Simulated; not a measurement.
The reference is YN in the rock salt structure (space group Fm-3m, No. 225).

```
CELL_PARAMETERS angstrom
      0.00000     2.42808     2.42808
      2.42808     0.00000     2.42808
      2.42808     2.42808     0.00000
ATOMIC_POSITIONS crystal
  N  0.00000 0.00000 0.00000
  Y  0.50000 0.50000 0.50000
```

Cartesian axes are those of the cell as printed.

Computed with an electronic-structure code, PBEsol, PAW, cutoff 420 eV, no SOC.

Strains are applied to the cell and any free atomic positions relax; under stress the whole cell relaxes.

One change was made to it. Results:

| quantity | base | after |
|---|---|---|
| band gap | 0.08 eV | zero |
| energy relative to the base (free energy F) | 0 meV/atom | +68 meV/atom |

Name the change that was made.
A. uniaxial strain ε_zz = −1.45 %
B. strain tensor (xx, yy, zz, yz, xz, xy) = (−2.27, −1.45, +1.38, +0.39, +0.55, −0.85) %
C. isotropic strain −3.00 %
D. uniaxial stress, 8 GPa compression along x

C, isotropic strain −3.00 %. For comparison, the energy relative to the base in the other runs: strain tensor (xx, yy, zz, yz, xz, xy) = (−2.27, −1.45, +1.38, +0.39, +0.55, −0.85) % gives +17 meV/atom; uniaxial strain ε_zz = −1.45 % gives +3.5 meV/atom; uniaxial stress, 8 GPa compression along x gives +7.6 meV/atom.

A case with no gap was solved on a k-mesh chosen for an insulator, which is coarse for it. Stability under load was not tested beyond the relaxation. All final runs are without spin polarisation. A zero or small gap of YN can be the functional's error rather than a property of the material.
